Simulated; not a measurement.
Take GaSe in the beta-GaS type structure (space group P6_3/mmc, No. 194; a = 3.769 Å, c = 15.960 Å; layered, stacked along the Cartesian z axis) as the base. Axes: x lies along a and z along c of the hexagonal cell.

The values are results of Kohn–Sham DFT with the PBE-D3(BJ) functional, run with PAW and 420 eV plane waves, spin-orbit coupling left out, not measurements.

Strains are applied to the cell and any free atomic positions relax; under biaxial strain the out-of-plane vector relaxes too.

One change was made to it. Results:

```json
[
 {"quantity": "hole mass", "base": "0.082 mₑ along c, 1.5 mₑ across (at Γ)", "after": "0.073 mₑ out of plane, 1.3 mₑ in plane (at Γ)"},
 {"quantity": "pressure (mean of the normal stresses, compression positive)", "base": "0.00 GPa", "after": "-0.49 GPa"},
 {"quantity": "gap character", "base": "direct at Γ", "after": "direct at Γ"}
]
```

Problem. Which of these changes matches the shifts?
(A) uniaxial strain ε_yy = +5.94 %
(B) biaxial strain +0.69 %, plane normal [001], relaxed out of plane
(C) uniaxial strain ε_yy = +4.11 %

Solution. B, biaxial strain +0.69 %, plane normal [001], relaxed out of plane. For comparison, the hole mass in the other runs: uniaxial strain ε_yy = +5.94 % gives 2.2 mₑ along x, 1.1 mₑ along y, 0.045 mₑ along z (at Γ); uniaxial strain ε_yy = +4.11 % gives 1.7 mₑ along x, 1.1 mₑ along y, 0.059 mₑ along z (at Γ).

Masses are band curvatures over ±0.01 Å⁻¹ around the edge. Whether these cells are dynamically stable was not tested. k-point labels follow each cell's own Brillouin zone.
